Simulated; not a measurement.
This concerns the energy of the reaction as written. Reaction: 9 cell B + 1/2 Cl2 (gas) → cell A. The sign is products less reactants.

Cell A: a slab of Pt (fcc, Fm-3m) cut along (111), 46 atoms, hexagonal cell of 8.43 Å (61.5 Å²), symmetry P3m1 within 0.02 Å, 11.0 Å thick under 16 Å of vacuum, in-plane vectors held at the crystal's; planes from bottom to top: Pt9 × 5 | Cl, its two faces unlike (dipole correction applied); added, foreign or displaced atoms, above the top plane: Cl bound to 3 Pt at 2.49 Å; spin state with PBE: run without spin, k-point mesh 5×5×1.
```
CELL_PARAMETERS angstrom
      8.42589     0.00000     0.00000
      4.21295     7.29704     0.00000
      0.00000     0.00000    27.02249
ATOMIC_POSITIONS crystal
  Pt 0.88901 0.22216 0.29644
  Pt 0.22216 0.22216 0.29644
  Pt 0.55564 0.22204 0.29606
  Pt 0.88881 0.55572 0.29586
  Pt 0.22204 0.55564 0.29606
  Pt 0.55564 0.55564 0.29606
  Pt 0.88881 0.88881 0.29586
  Pt 0.22216 0.88901 0.29644
  Pt 0.55572 0.88881 0.29586
  Pt 0.00016 0.00016 0.38187
  Pt 0.33301 0.00016 0.38187
  Pt 0.66664 0.00005 0.38131
  Pt 0.00016 0.33301 0.38187
  Pt 0.33342 0.33342 0.38165
  Pt 0.66649 0.33342 0.38165
  Pt 0.00005 0.66664 0.38131
  Pt 0.33342 0.66649 0.38165
  Pt 0.66664 0.66664 0.38131
  Pt 0.11111 0.11111 0.46770
  Pt 0.44369 0.11132 0.46565
  Pt 0.77833 0.11132 0.46565
  Pt 0.11132 0.44369 0.46565
  Pt 0.44444 0.44444 0.46554
  Pt 0.77833 0.44369 0.46565
  Pt 0.11132 0.77833 0.46565
  Pt 0.44369 0.77833 0.46565
  Pt 0.77778 0.77778 0.46503
  Pt 0.88656 0.22339 0.55156
  Pt 0.22339 0.22339 0.55156
  Pt 0.55519 0.22295 0.54951
  Pt 0.88911 0.55511 0.54907
  Pt 0.22295 0.55519 0.54951
  Pt 0.55519 0.55519 0.54951
  Pt 0.88911 0.88911 0.54907
  Pt 0.22339 0.88656 0.55156
  Pt 0.55511 0.88911 0.54907
  Pt 0.99962 0.99962 0.63651
  Pt 0.33409 0.99962 0.63651
  Pt 0.66853 0.99627 0.63434
  Pt 0.99962 0.33409 0.63651
  Pt 0.32719 0.32719 0.63552
  Pt 0.67896 0.32719 0.63552
  Pt 0.99627 0.66853 0.63434
  Pt 0.32719 0.67896 0.63552
  Pt 0.66853 0.66853 0.63434
  Cl 0.44444 0.44444 0.70267
```

Cell B: a slab of Pt (fcc, Fm-3m) cut along (111), 5 atoms, hexagonal cell of 2.81 Å (6.8 Å²), symmetry P-3m1 within 0.02 Å, 9.2 Å thick under 16 Å of vacuum, in-plane vectors held at the crystal's; planes from bottom to top: Pt × 5; all atoms within 0.5 Å of the crystal's sites, in a cell too small to show a reconstruction; spin state with PBE: run without spin, k-point mesh 19×19×1.
```
Pt
1.0
    2.80863     0.00000     0.00000
    1.40432     2.43235     0.00000
    0.00000     0.00000    25.17295
Pt
5
Direct
  0.66667   0.66667   0.31811
  0.00000   0.00000   0.40983
  0.33333   0.33333   0.50000
  0.66667   0.66667   0.59017
  0.00000   0.00000   0.68189
```

Reference: an isolated Cl2 molecule (singlet) in a box of 11 × 11 × 14 Å.

Computed with an electronic-structure code (plane waves, PAW), the program's default PAW set, cutoff 420 eV, 500 eV for r2SCAN. The structures are at rest with PBE, within the held lattices; other levels are single points on them. Neutral cells; Fermi-Dirac smearing of at most 0.10 eV in the solids, energies taken to zero width. The lattices are those relaxed with PBE, so at other levels the solids can be strained, which adds to the spread. Larger cells are relaxed from a start prepared with the learned potential CHGNet, on a coarser mesh till forces fall under 0.03 eV/Å, which some starts already meet. A dispersion term (D3(BJ), or D4 for r2SCAN) was computed beside these levels and is taken off wherever the name lacks it. The PAW files were made for PBE and serve at the other functionals too. Space groups of crystals are read within 0.01 Å. Static lattices, no vibrational contributions. Cells are local rest points, mostly with their start's symmetry. The runs are scalar-relativistic, without spin-orbit coupling. No correction for cell size. The cells' k-point meshes differ in density, so the last digit is unsettled. Cell A has symmetry P3m1 within 0.02 Å and got no random move, so less symmetric positions, which may lie lower, weren't tried.

Question: What is the computed value (r2SCAN)?

Answer: -1.68 eV, for 9 cell B + 1/2 Cl2 (gas) → cell A.

Question: List the value at the remaining levels and say how far they part.

Answer: 
```csv
Method,value (eV),less r2SCAN
PBE,-1.32,0.36
```

The levels shown span 0.36 eV, from r2SCAN (-1.68) to PBE (-1.32).

The program is a quantum-chemistry and plane-wave code.
